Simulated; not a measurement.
Functionals compared on H on the 1x1 (100) surface of rock-salt TiC (cut with top plane C + Ti), one in a 2x2 cell, started at the site 'top C', in the program (plane waves, PAW). The structure was relaxed with PBE; the other rows are single points on it, each with its references at the same level. Cutoff 420 eV (500 eV for r2SCAN).

Model: 33-atom slab, 6.6 Å thick at the start under the adsorbate (thin: gaps and levels are the slab's own), 5x5x1 mesh, Fermi-Dirac 0.1 eV, dipole correction, 16 atoms held, the rest relaxed; held to the start's symmetry, so lower structures may exist; no spin, no spin-orbit, no U, no dispersion correction. At the end it is bonded to C. In PBE it is, or lies within 0.03 eV of, the lowest of the starts that converged. These notes are the PBE run's. Adsorption energies are against ½ H2(g). A negative adsorption energy means that the adsorbate is more stable on the surface than in its reference.

```
functional  adsorption energy (eV)  work function of the top face (eV)  change of the work function (eV)  rough cost of the single point
----------  ----------------------  ----------------------------------  --------------------------------  ------------------------------
PBE                          -0.47                                3.76                             -0.69                               –
RPBE                         -0.32                                3.61                             -0.68  around 60 core-seconds (rough)
r2SCAN                       -0.51                                3.78                             -0.73        roughly 120 core-seconds
```

The program is a quantum-chemistry and plane-wave code.
